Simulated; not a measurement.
## Effect of uniaxial strain ε_xx = +2.00 % on ZrS2

Consider ZrS$_{2}$ in the CdI2 type structure (space group P-3m1, No. 164; a = 3.635 Å, c = 5.720 Å; layered, stacked along the Cartesian z axis). Axes: x lies along a and z along c of the hexagonal cell.

Now apply this change: uniaxial strain ε_xx = +2.00 %, all other strain components held at zero, atoms relaxed at fixed cell.

The values are results of PBE-D3(BJ), no SOC, not measurements. Γ-centred 10×10×6 mesh, Fermi–Dirac width 0.05 eV.

```csv
quantity,base,changed,shift
shortest interatomic distance,2.557 Å,2.555 Å,-0.002 Å
energy relative to the base (free energy F),0 meV/atom,+3.6 meV/atom,+3.6 meV/atom
"pressure (mean of the normal stresses, compression positive)",0.00 GPa,-1.09 GPa,-1.09 GPa
band gap,0.66 eV,0.72 eV,+0.06 eV
gap character,–,"indirect, Γ → L₂",–
smallest direct gap,1.41 eV,1.30 eV,-0.11 eV
"valence-band top at Γ (three highest levels, from the VBM)","0.00, -0.24, -0.24 eV","0.00, -0.24, -0.35 eV",–
"stress (xx, yy, zz, yz, xz, xy; compression positive)",–,"(-2.59, -0.52, -0.17, 0.07, 0.00, 0.00) GPa",–
```

Final structure:

```xyz
3
Lattice="3.7075 0.0000 0.0000 -1.8538 3.1479 0.0000 0.0000 0.0000 5.7196" Properties=species:S:1:pos:R:3 pbc="T T T"
Zr     0.0000     0.0000     0.0000
S      0.0000     2.1078     1.4441
S      1.8538     1.0400     4.2755
```

No phonon test of stability was made. k-point labels follow each cell's own Brillouin zone.
